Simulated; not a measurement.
Start of a relaxation of hcp Ru (1 0 0) on corundum (1 1 0), one O vacancy in the substrate at each interface (film strained to the substrate, started from cuts of the bulks and a machine-learned relaxation; slabs Al24O28 and Ru24, which can lie off the formulas), prepared with a machine-learned potential:

```xyz
76
Lattice="5.1816 0.0000 -0.0127 4.4627 7.0325 0.1307 -1.4191 1.0973 23.9237" Properties=species:S:1:pos:R:3 pbc="T T T"
Al     3.2326     3.4504     0.3529
Al     3.1076     0.5940     0.7483
Al     5.8813     2.1368     1.0415
Al     5.2676     5.3047     0.6631
Al     0.3548     0.4472     3.3551
Al     5.1642     3.9912     3.4150
Al     8.1648     5.3085     3.5375
Al     3.2684     1.8712     3.3830
Al     2.5906     3.8708     5.8815
Al     2.9480     0.3822     5.7785
Al     0.6829     1.8022     5.8142
Al     5.5210     5.3341     5.8868
Al     0.3892     0.3194     8.2266
Al     5.1838     3.8207     8.2559
Al     2.9352     5.2983     8.2855
Al     3.3037     1.7273     8.2445
Al     2.5254     3.8212    10.5696
Al     7.4728     7.3362    10.8347
Al     0.7095     1.6544    10.6788
Al     5.5155     5.1957    10.7227
Al     4.7994     7.2839    13.1989
Al     5.4020     3.7111    13.3135
Al     2.9964     5.1680    13.1941
Al     2.8281     1.7169    13.6879
O      4.4234     1.2137     2.0170
O      3.3759     3.6161     2.7912
O      4.6545     5.7871     2.8027
O      1.8131     1.1798     2.4151
O      5.8826     3.7965     1.7861
O      5.1090     2.2085     4.1663
O      6.6390     4.6565     4.4134
O      5.5957     7.0736     5.1974
O      2.5008     2.1729     5.1085
O      4.0524     4.6288     5.0080
O      8.1538     7.0741     4.2477
O      7.3208     5.6687     6.6274
O      4.4164     1.0612     6.7458
O      3.3828     3.4838     7.5386
O      4.7368     5.6423     7.5730
O      1.8352     1.0525     7.2857
O      5.9756     3.5112     6.5888
O      5.1218     2.0823     8.9544
O      6.6482     4.5361     9.1527
O      5.6384     6.9447     9.9966
O      2.5431     2.0755     9.9082
O      4.0572     4.5065     9.7378
O      8.2196     6.9853     9.0646
O      7.3287     5.5184    11.3952
O      4.4840     0.9257    11.5495
O      4.7383     5.3802    12.3796
O      1.8522     0.9009    12.0848
O      6.0354     3.3827    11.3330
Ru     0.2112     1.7727    15.0384
Ru     1.8719     4.0259    15.1082
Ru     3.1309     6.5496    15.2558
Ru     2.8107     1.7553    16.0570
Ru     4.3832     4.1219    15.8258
Ru     5.8240     6.3849    15.8611
Ru     4.1699     7.5423    17.5736
Ru     0.9531     2.8881    17.5198
Ru     2.5476     5.1886    17.5210
Ru     6.7130     7.4611    18.2798
Ru     3.6073     2.8660    18.2231
Ru     5.1568     5.1890    18.2056
Ru     3.3530     6.2972    19.8553
Ru     0.3495     1.6093    19.7228
Ru     1.8355     3.9312    19.8600
Ru     5.8666     6.3203    20.5589
Ru     2.9070     1.5177    20.5257
Ru     4.5285     3.8473    20.4724
Ru     2.6430     5.0440    22.0116
Ru     4.1699     7.4784    22.2669
Ru     1.1059     2.6130    22.2917
Ru     5.1411     5.0469    22.7309
Ru     6.8548     7.1628    23.0811
Ru     3.5977     2.7399    22.7914
```

Calculation: PBE (plane waves to 420 eV, PAW). Scalar-relativistic, without spin–orbit coupling; the runs are not spin-polarised. Its k-point mesh 6×4×1, Fermi–Dirac width 0.05 eV.

Held fixed: cell quantities a, b, gamma; free forces relaxed under 0.04 eV/Å.

### Question
What does it relax into, and how much energy is released?

### Answer
The energy falls by 3.782 eV, and the end has space group P1.

```xyz
76
Lattice="5.1802 0.0041 -0.1214 4.4648 7.0265 0.2885 -1.9196 1.9509 23.8919" Properties=species:S:1:pos:R:3 pbc="T T T"
Al     2.2249     4.4820     1.0916
Al     3.2850     1.4750     0.2619
Al     5.6894     2.4561     0.9130
Al     4.7460     5.9835     0.9803
Al     0.0620     1.0298     3.3995
Al     4.9402     4.5030     3.4733
Al     7.9302     5.8842     3.6830
Al     2.9402     2.4057     3.3628
Al     2.3690     4.3226     6.0117
Al     2.7117     0.8782     5.7582
Al     0.4431     2.2864     5.8832
Al     5.3043     5.8175     5.9990
Al     0.2049     0.7212     8.2391
Al     5.0130     4.2231     8.3100
Al     2.7550     5.6905     8.4514
Al     3.1197     2.1317     8.2527
Al     2.4584     4.1016    10.7450
Al     7.3520     7.6611    10.9482
Al     0.5794     1.9883    10.7097
Al     5.3937     5.5463    10.7631
Al     4.7205     7.4744    13.3287
Al     5.2260     3.9723    13.1181
Al     2.8298     5.3383    13.2032
Al     2.8372     2.4111    13.3217
O      4.0860     1.8845     1.8767
O      3.0279     4.2305     2.7995
O      4.3507     6.3630     2.8729
O      1.4468     1.8015     2.5093
O      5.6554     4.4417     1.7766
O      4.7987     2.7633     4.1359
O      6.3875     5.2013     4.4178
O      5.3347     7.5662     5.3244
O      2.2464     2.6892     5.1154
O      3.8266     5.1117     5.0826
O      7.8929     7.6147     4.3123
O      7.1238     6.1248     6.6769
O      4.1998     1.5219     6.6822
O      3.1923     3.9017     7.6016
O      4.5517     6.0704     7.6823
O      1.6304     1.4903     7.2858
O      5.7603     3.9728     6.5908
O      4.9589     2.4673     8.9351
O      6.4961     4.9004     9.2181
O      5.5031     7.2961    10.1343
O      2.3945     2.4216     9.9467
O      3.9123     4.8723     9.8312
O      8.0501     7.3602     9.1553
O      7.2142     5.8523    11.4671
O      4.4012     1.1854    11.4900
O      4.6420     5.7192    12.4685
O      1.7645     1.2737    12.1423
O      5.8296     3.6979    11.3506
Ru    -0.0855     2.0889    15.0138
Ru     1.5762     4.3280    15.1430
Ru     2.9111     6.7953    15.2431
Ru     2.5701     1.9903    15.7896
Ru     4.1194     4.4072    15.8084
Ru     5.5677     6.7001    15.9156
Ru     3.7632     7.7947    17.5594
Ru     0.7739     3.1031    17.3654
Ru     2.2805     5.4484    17.4417
Ru     6.3715     7.7188    18.2614
Ru     3.3853     3.0732    18.0517
Ru     4.8746     5.4137    18.1502
Ru     3.0787     6.4818    19.8868
Ru     0.0953     1.7768    19.6481
Ru     1.5779     4.1532    19.7701
Ru     5.6923     6.4447    20.5917
Ru     2.7155     1.7576    20.3640
Ru     4.1840     4.1025    20.4737
Ru     2.4175     5.2118    22.1271
Ru     3.8486     7.5125    22.2095
Ru     0.8758     2.7994    21.8872
Ru     5.0737     5.0959    22.8029
Ru     6.4162     7.5424    22.9190
Ru     3.4978     2.8078    22.7496
```
